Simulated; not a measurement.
Base system: NbN in the rock salt structure (space group Fm-3m, No. 225; a = 4.412 Å; relaxed with 0.1 eV smearing). Axes: x, y, z lie along the cube axes.

The values are results of Kohn–Sham DFT with the r2SCAN functional, run with PAW and 500 eV plane waves, no spin-orbit coupling, earlier PAW set, not measurements.

Perturbation: uniaxial strain ε_zz = +3.87 %, all other strain components held at zero; the atoms relax in the strained cell.

### Question
Predict the stress tensor and what it implies for the stiffness.

### Answer
Stress of the strained cell less that of the base (GPa, compression positive):
```
   -5.2     0.0     0.0
    0.0    -5.2     0.0
    0.0     0.0   -20.5
```

Then −Δσ_ii/ε with ε = 0.0387 gives secant stiffness values (nonlinear terms included at this strain): C33 ≈ 529 GPa, C13 ≈ 135 GPa and C23 ≈ 135 GPa.

As a check, the harmonic strain energy −½ V₀ Δσ:ε is 27 meV/atom; the computed energy rise is 29 meV/atom.

Whether these cells are dynamically stable was not tested. The final runs are not spin-polarised.
